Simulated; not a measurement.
**PbTe: 1 layer**

The parent structure is PbTe in the rock salt structure (space group Fm-3m, No. 225; a = 6.443 Å). Axes: x, y, z lie along the cube axes.

It is then changed as follows: a free-standing slab of 1 layer (2 atoms, 2 a layer) is cut normal to the z axis, with 15 Å of vacuum and the in-plane cell held at bulk; the layer is flat and its forces vanish by symmetry, so the atoms kept their bulk positions and buckling was not tried.

Level of theory: Kohn–Sham DFT with the PBEsol functional, run with PAW and 420 eV plane waves, scalar-relativistic without spin-orbit coupling. Γ-centred 7×7×1 mesh, Fermi–Dirac width 0.05 eV, for the changed cell.

```json
[
 {"quantity": "band gap", "base": "0.65 eV", "changed": "0.35 eV", "shift": "-0.30 eV"},
 {"quantity": "gap character", "base": "–", "changed": "direct at X", "shift": "–"}
]
```

Cost of the whole job for the changed cell (relaxation, final SCF and bands): about 11 core-seconds (a rough figure).

With Pb and Te present, leaving out spin-orbit coupling can change the gaps by as much as the shift shown here, so neither the gaps nor their shift should be set against measurement. Whether these cells are dynamically stable was not tested. Labels are those of the standard path for the cell's own space group.
